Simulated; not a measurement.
```
CELL_PARAMETERS angstrom
      3.21672     0.00000     0.00000
     -1.60836     2.78576     0.00000
      0.00000     0.00000    18.37392
ATOMIC_POSITIONS crystal
  Ga 0.00000 0.00000 0.00001
  N  0.00000 0.00000 0.10722
  Ga 0.66667 0.33333 0.14267
  N  0.66667 0.33333 0.24998
  Ga 0.33333 0.66667 0.28558
  N  0.33333 0.66667 0.39289
  Ga 0.00000 0.00000 0.42849
  N  0.00000 0.00000 0.53580
  Ga 0.66667 0.33333 0.57139
  N  0.66667 0.33333 0.67867
  Ga 0.33333 0.66667 0.71437
  N  0.33333 0.66667 0.82158
  Ga 0.66667 0.33333 0.85703
  N  0.66667 0.33333 0.96431
```

These are PBE (plane waves to 420 eV, PAW) values and carry that method's errors. Spin–orbit coupling is left out; PBE gaps are too small against experiment. Its k-point mesh 9×9×2, Fermi–Dirac width 0.01 eV.

Question: Which polytype is this, and how does it compare with the cubic form?

Answer: GaN 7H (hcccchc), stacking ACBACBC, hexagonality 29 %, space group P3m1 (a stacking that need not occur in nature); -1.6 meV/atom against 3C, layer spacing over a = 0.8160 (ideal 0.8165).
